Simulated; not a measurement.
# (AlAs)2/(InAs)12 zinc blende (110) superlattice on AlAs

A (110) superlattice of 2 layers of AlAs and 12 of InAs (both in the zinc blende type), in-plane lattice that of AlAs; the cell holds Al2As14In12.

Calculation: PBE (plane waves to 420 eV, PAW). Spin–orbit coupling is left out; PBE gaps are too small against experiment. Its k-point mesh 8×6×1, Fermi–Dirac width 0.01 eV.

| Quantity | Value |
|---|---|
| period | 31.94 Å |
| in-plane lattice vector | 4.051 Å |
| strain of bulk InAs held on this lattice, in plane and along the normal | -7.40 and -7.43 %, then +6.64 % |
| PBE gap of the superlattice over the mesh and listed points off it | under 0.05 eV, a closing that PBE's small gaps can cause |

```xyz
28
Lattice="4.0512 0.0000 0.0000 0.0000 5.7272 0.0000 0.0000 0.0000 31.9406" Properties=species:S:1:pos:R:3 pbc="T T T"
Al     0.0000    -0.0838    -0.0063
As     2.0256     1.2949     0.0739
Al     2.0256     2.7798     2.0488
As     0.0000     4.1585     1.9687
In     0.0000    -0.0854     4.1713
As     2.0256     1.5358     4.1671
In     2.0256     2.7948     6.5000
As     0.0000     4.3998     6.5122
In     0.0000    -0.0642     8.8393
As     2.0256     1.5373     8.8333
In     2.0256     2.7992    11.1625
As     0.0000     4.4006    11.1685
In     0.0000    -0.0639    13.4973
As     2.0256     1.5381    13.4947
In     2.0256     2.7992    15.8249
As     0.0000     4.4014    15.8275
In     0.0000    -0.0644    18.1582
As     2.0256     1.5378    18.1557
In     2.0256     2.7997    20.4859
As     0.0000     4.4017    20.4885
In     0.0000    -0.0644    22.8207
As     2.0256     1.5370    22.8147
In     2.0256     2.7994    25.1438
As     0.0000     4.4009    25.1499
In     0.0000    -0.0687    27.4832
As     2.0256     1.5362    27.4710
In     2.0256     2.7782    29.8118
As     0.0000     4.3993    29.8160
```
